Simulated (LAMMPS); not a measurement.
Melts of Al (fcc) with 10 % of Al sites Cu cooled to 300 K at several rates.

Method: classical MD, pair style adp, file AlCu.adp; code LAMMPS.

```csv
cooling rate (K/s),energy above the crystal,state,density,coordination number of Al by Cu
1e+12,0.029 eV/atom,glass,3.10 g/cm³ (one sample),0.98 (counted to 3.14 Å)
1e+13,0.032 eV/atom,glass,3.10 g/cm³ (one sample),0.99 (counted to 3.14 Å)
1e+14,0.037 eV/atom,glass,3.08 g/cm³ (one sample),0.98 (counted to 3.14 Å)
```

Energies are those of the relaxed structures at 0 K, each against its own run's starting crystal (fcc with Cu on some Al sites). These crystals differ in energy from run to run by about as much as the steps between the rates, so the size of each step is uncertain.
